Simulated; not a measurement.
A geometry from early in the relaxation of the (332) surface of bcc W in its 1x1 cell, outermost plane spacing 0.68 Å in the ideal cut.

```yaml
crystal:
  lattice:
    - [4.50327, 0.00000, 0.00000]
    - [0.00000, 5.28055, 0.00000]
    - [0.00000, 0.00000, 26.50000]
  atoms:
    - { symbol: W, position: [0.50000, 0.28279, 0.31494] }
    - { symbol: W, position: [0.00000, 0.53678, 0.33577] }
    - { symbol: W, position: [0.50000, 0.82132, 0.35870] }
    - { symbol: W, position: [0.00000, 0.08893, 0.38134] }
    - { symbol: W, position: [0.50000, 0.36363, 0.40835] }
    - { symbol: W, position: [0.00000, 0.63328, 0.43440] }
    - { symbol: W, position: [0.50000, 0.90995, 0.46080] }
    - { symbol: W, position: [0.00000, 0.18223, 0.48657] }
    - { symbol: W, position: [0.50000, 0.45413, 0.51343] }
    - { symbol: W, position: [0.00000, 0.72642, 0.53920] }
    - { symbol: W, position: [0.50000, 0.00308, 0.56561] }
    - { symbol: W, position: [0.00000, 0.27273, 0.59165] }
    - { symbol: W, position: [0.50000, 0.54743, 0.61866] }
    - { symbol: W, position: [0.00000, 0.81504, 0.64130] }
    - { symbol: W, position: [0.50000, 0.09958, 0.66423] }
    - { symbol: W, position: [0.00000, 0.35358, 0.68506] }
```

Slab: 16 atoms, 10.2 Å thick at the start (thin: gaps and levels are the slab's own); k 8x7x1, smearing 0.1 eV, dipole-corrected; one frame; held to the start's symmetry, so lower structures may exist; no spin, no spin-orbit, no U.

Q: Which of the free atoms feel forces over three tenths of the largest in PBE run with an electronic-structure code, and what are they?

A: 

```
atom  Fx (eV/Å)     Fy     Fz
----  ---------  -----  -----
W2         0.00   0.54   0.35
W15        0.00  -0.54  -0.35
W5         0.00   0.09   0.57
W12        0.00  -0.09  -0.58
W4         0.00  -0.46  -0.14
W13        0.00   0.46   0.14
W3         0.00  -0.03   0.27
W14        0.00   0.03  -0.27
W7         0.00  -0.05  -0.19
W10        0.00   0.05   0.19
W8         0.00  -0.07  -0.17
W9         0.00   0.07   0.17
```
